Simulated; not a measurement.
Results of r²SCAN (plane waves, PAW) for rock-salt TaC.

Numerical settings: plane-wave cutoff 600 eV, 16×16×16 k mesh, Fermi–Dirac smearing 0.1 eV, finite displacements, scalar-relativistic PAW data made under PBE.

Computed at the level's own relaxed cell.

**Question.** What does this level give for the TO(Γ) frequency?

**Answer.** 
- TO(Γ) frequency: 539 cm⁻¹

Spin–orbit coupling is not included.

Cost on a shared machine: roughly 9 core-minutes.
